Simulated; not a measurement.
MgB4 (Pnma, No. 62), treated with r²SCAN (plane waves, PAW).

Numerical settings: plane-wave cutoff 500 eV, 8×10×6 k mesh (along the axes of the cell as run), Fermi–Dirac smearing 0.05 eV, scalar-relativistic PAW data made under PBE.

Computed at the level's own relaxed cell.

### Question
Estimate the volume per atom and band gap that the calculation returns.

### Answer

* **volume per atom**: 8.88 Å³/atom
* **band gap**: 0.46 eV (on the SCF k mesh)

Computed values are for the static lattice.

The program is a quantum-chemistry and plane-wave code.
